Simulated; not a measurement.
System: MoS₂ (P-6m2, No. 187, 9 atoms in the cell; start mp-1025874; a film of three layers with a wide vacuum gap along c, not a bulk crystal). Method: PBEsol (PAW).

Settings: plane-wave cutoff 520 eV, 12×12×2 k mesh (along the axes of the cell as run), Fermi–Dirac smearing 0.01 eV, no spin polarisation, scalar-relativistic PAW data made under PBE.

Cell (relaxed at this level):

MoS2 is modelled in the hexagonal space group P-6m2 (No. 187), Pearson symbol hP9. Cell: a = 3.1411 Å, b = 3.1411 Å, c = 28.0156 Å, α = 90.00°, β = 90.00°, γ = 120.00°. Mo1 on 1e has 6 S at 2.392 Å (trigonal prismatic). Mo2 on 2h is surrounded by 6 S at 2.391 Å (trigonal prismatic). S1 on 2h has 3 Mo at 2.392 Å (trigonal pyramidal). S2 on 2i sees 3 Mo at 2.392 Å (trigonal pyramidal). S3 on 2i is coordinated by 3 Mo at 2.391 Å (trigonal pyramidal). (Neighbours: up to the widest gap in distance over summed covalent radii, below 1.35, at either atom; cation-cation and far metal-metal contacts left out.)

Estimate the band gap and direct gap at Γ that the calculation returns.


- band gap = 1.19 eV (on the SCF k mesh)
- direct gap at Γ = 2.39 eV

Note: the relaxation could not lower the start's symmetry, so the cell can be a saddle point above a distorted one; the level has no dispersion term, so the spacing of the three layers rests on weak binding, and the length of c is mostly set by the vacuum of the start.

Spin–orbit coupling is not included.

It cost very roughly 5 core-minutes of CPU time.

A start named mp-… is a Materials Project structure, which need not be a measured phase.
